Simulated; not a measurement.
System: wurtzite ZnTe (metastable phase). Method: PBE+SOC (PAW).

Settings: plane-wave cutoff 520 eV, 12×12×6 k mesh (along the axes of the cell as run), Fermi–Dirac smearing 0.01 eV, PAW data made under PBE.

A third-order Birch–Murnaghan fit to the energies gives V0 = 29.552 Å³/atom, B0 = 42.4 GPa, B′ = 4.7.

```tsv
V (Å³/atom)	P (GPa)
28.383	1.883
28.974	(withheld)
29.566	-0.019
30.157	(withheld)
30.748	(withheld)
```

Question: Estimate the withheld pressures from this fit; the answers are the runs' own values.

Answer: 
- 28.974, P (GPa): 0.878
- 30.157, P (GPa): -0.820
- 30.748, P (GPa): -1.534

The formula P = (3/2) B0 (x^(7/3) − x^(5/3)) [1 + (3/4)(B′ − 4)(x^(2/3) − 1)] with x = V0/V meets the computed pressures within 0.01 GPa when these rounded values are put in.

Shape and atoms are relaxed at each volume.

Note: the volume lies 7 % above that of the published cell; the bulk modulus comes from volumes at which shape and atoms were relaxed.

Static lattice: no zero-point or thermal effects.

Cost on a shared machine: around 70 core-minutes (rough).
